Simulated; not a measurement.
Take ZnO in the wurtzite structure (space group P6_3mc, No. 186; a = 3.279 Å, c = 5.294 Å) as the base. Axes: x lies along a and z along c of the hexagonal cell.

Perturbation: the cell is compressed by 1.80 % along x with no lateral relaxation; the atoms relax in the strained cell.

Computed with an electronic-structure code, PBE, PAW, cutoff 420 eV, scalar-relativistic without spin-orbit coupling.

Give the band edges at the high-symmetry points of the new zone, measured from its valence-band maximum.


```tsv
point	valence edge (eV)	conduction edge (eV)
Γ	0.00	0.74
Y	-0.78	5.74
C₀	-1.69	7.55
Σ₀	-1.69	7.55
Z	-0.37	3.38
A₀	-1.28	7.81
E₀	-1.28	7.81
T	-1.42	5.65
S	-0.84	5.68
R	-1.40	5.65
```

The gap is 0.74 eV, direct at Γ.

No phonon test of stability was made. k-point labels follow each cell's own Brillouin zone.
